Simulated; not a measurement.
A geometry from early in the relaxation of a constructed model of the (0001) surface of hcp Ti, a layer of Mn in place of the third plane (bottom of the slab: a bare face, its two planes held).

```xyz
6
Lattice="2.9386 0.0000 0.0000 -1.4693 2.5449 0.0000 0.0000 0.0000 27.5000" Properties=species:S:1:pos:R:3 pbc="T T T"
Ti     1.4693     0.8483     8.0616
Ti     0.0000     1.6966    10.3873
Ti     1.4693     0.8483    12.7761
Mn     0.0000     1.6966    14.9295
Ti     1.4693     0.8483    17.0966
Ti     0.0000     1.6966    19.2438
```

Set-up: 6 atoms, 11.4 Å thick at the start; mesh 15x15x1; 0.1 eV smearing; dipole correction on; one frame; start symmetry kept, larger cells not searched; spin-polarised, no spin-orbit, no U.

Which of the free atoms feel forces over three tenths of the largest in PBE, and what are they? Held atoms (counted from 1): 1, 2.



| atom | Fx (eV/Å) | Fy | Fz |
|---|---|---|---|
| Ti5 | 0.00 | 0.00 | -0.20 |
| Mn4 | 0.00 | 0.00 | -0.14 |
| Ti6 | 0.00 | 0.00 | 0.14 |
